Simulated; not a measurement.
Base system: MoS2 in the 2H-MoS2 type structure (space group P6_3/mmc, No. 194; a = 3.173 Å, c = 12.437 Å; layered, stacked along the Cartesian z axis).

Computed with r2SCAN+rVV10/PAW, spin-orbit coupling left out.

Before the change:

The valence-band top at Γ is 0.00, -1.13, -1.36 eV and the lattice parameter a is 3.173 Å.

Modification: full substitution S → Se; the structure is relaxed again.

Problem. How does this affect the valence-band top at Γ and lattice parameter a?

Solution. The valence-band top at Γ (three highest levels, from the VBM) changes from 0.00, -1.13, -1.36 eV to 0.00, -0.98, -1.03 eV; the lattice parameter a goes up by 0.132 Å to 3.305 Å.

The levels and masses belong to the bands next to the band gap. Stability against distortions was not tested.
